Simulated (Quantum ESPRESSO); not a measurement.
Several settings converged on FeRh (P4mm, 2 atoms in the cell)

```
CELL_PARAMETERS angstrom
      3.00705     0.00000     0.00000
      0.00000     3.00705     0.00000
      0.00000     0.00000     3.00705
ATOMIC_POSITIONS crystal
  Fe 0.00000 0.00000 0.01663
  Rh 0.50000 0.50000 0.50000
```
Moments meant for the start (each program seeds them in its own way; μB, in the order of the atoms Fe Rh): 4.0 1.0.

Base method: LDA (PZ), PSlibrary PAW (LDA) pseudopotentials (plane waves; Quantum ESPRESSO).

Base settings: ecutwfc = 60 Ry; ecutrho = 420 Ry; occupations = smearing; smearing = gauss; degauss = 0.0073499 Ry; nspin = 2; potentials = {Fe: Fe.pz-n-kjpaw_psl.1.0.0.UPF, Rh: Rh.pz-spn-kjpaw_psl.1.0.0.UPF}; K_POINTS = automatic 5 5 5 0 0 0; conv_thr = 1e-10 Ry; mixing_beta = 0.3.

The count of work is k-points × plane waves × bands × iterations; it is no time. Core times come from one kind of shared machine, to one figure; runs under 30 s give none. They are noisy here (the 8 8 8 mesh reads faster than the 6 6 6 one), so the count of work is the better guide to cost.

**Shifted k-point meshes**

Only quantities that move along the ladder and can be compared are tabulated.

The magnetic state is not the same in all runs (site moments differ, or a search went on to a lower state), so steps between rows are not convergence errors alone.

```tsv
K_POINTS	free energy less the last step's (meV/atom)	pressure (GPa)	largest difference of a force vector from the last step's (eV/Å)	net moment (μB/atom)	count of work / last
automatic 2 2 2 1 1 1	-740.97	-20.47	0.273	2.500	0.0057
automatic 4 4 4 1 1 1	-33.35	-17.35	0.022	2.000	0.033
automatic 6 6 6 1 1 1	-5.38	-14.96	0.013	2.130	0.091
automatic 14 14 14 1 1 1	0.00	-15.61	0.000	2.080	1.0
```

Coarsest K_POINTS that holds the net moment within 0.02 μB/atom: not settled: the last two steps still differ by 0.050 μB/atom, over half the tolerance, so the ladder does not show it.

**The k-point mesh at a smearing width of 0.05 eV**

In this ladder: degauss = 0.0036749 Ry.

The second cell is the first with its lattice scaled by 0.98.

Only quantities that move along the ladder and can be compared are tabulated.

| K_POINTS | free energy less the last step's (meV/atom) | energy of the compressed cell less the first (meV/atom) | pressure (GPa) | largest difference of a force vector from the last step's (eV/Å) | net moment (μB/atom) | count of work / last | core time / last (rough) |
|---|---|---|---|---|---|---|---|
| automatic 4 4 4 0 0 0 | 56.96 | -37.45 | -13.39 | 0.032 | 2.155 | 0.14 | 0.2 |
| automatic 6 6 6 0 0 0 | 7.43 | -52.18 | -16.40 | 0.007 | 2.005 | 0.30 | 0.5 |
| automatic 8 8 8 0 0 0 | -3.47 | -44.72 | -15.41 | 0.015 | 2.090 | 0.56 | 0.3 |
| automatic 10 10 10 0 0 0 | 0.00 | -46.40 | -15.39 | 0.000 | 2.095 | 1.0 | 1 |

Coarsest K_POINTS that holds the free energy within 5 meV/atom: not settled: the last two steps still differ by 3.5 meV/atom, over half the tolerance, so the ladder does not show it.

Coarsest K_POINTS that holds the pressure within 0.05 GPa of the last step, with all finer ones: automatic 8 8 8 0 0 0, at 0.56 of the last step's count of work; the step before is off by 1.0 GPa.

Coarsest K_POINTS that holds the energy of the compressed cell less the first within 2 meV/atom: not settled: the last two steps still differ by 1.7 meV/atom, over half the tolerance, so the ladder does not show it.

On the base run: the starting cell comes from a database of computed structures (which also holds hypothetical and non-ambient phases and stackings), without a prior relaxation at this level. Its lattice was rescaled by up to half a per cent. One atom was moved a little off its site on purpose. The magnetic order is the ferromagnetic one reached from the typed start; others were not searched systematically. The antiferromagnetic order that FeRh has at low temperature needs a larger cell than this one, with its single Fe atom. In the base run, with a pressure of about -16 GPa the cell is away from its equilibrium volume at this level. Without a gap this mesh is coarse (it stands for a supercell whose shortest vector is 15 Å).
